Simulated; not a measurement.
The reference is PbS in the rock salt structure (space group Fm-3m, No. 225; a = 5.903 Å).

Levels (PAW): PBEsol (420 eV, without spin-orbit coupling); r2SCAN (500 eV, without spin-orbit coupling).

The geometry is relaxed with PBEsol.

- PBEsol electron mass: 0.070 mₑ along k, 0.15 mₑ across (at L)
- PBEsol band gap: 0.19 eV

With r2SCAN at the same geometry, the electron mass goes from 0.070 mₑ along k, 0.15 mₑ across (at L) to 0.15 mₑ along k, 0.17 mₑ across (at L); the hole mass amounts to 0.18 mₑ along k, 0.11 mₑ across (at L); the band gap rises by 0.36 eV (0.19 eV → 0.55 eV).

Single points use the geometry relaxed with PBEsol. With Pb present, leaving out spin-orbit coupling can change the band edges. Effective masses come from finite differences of ±0.01 Å⁻¹. Along k means along the line from Γ to the band edge. Stability against distortions was not tested. The zero or small gap of PbS can change with the level of theory.
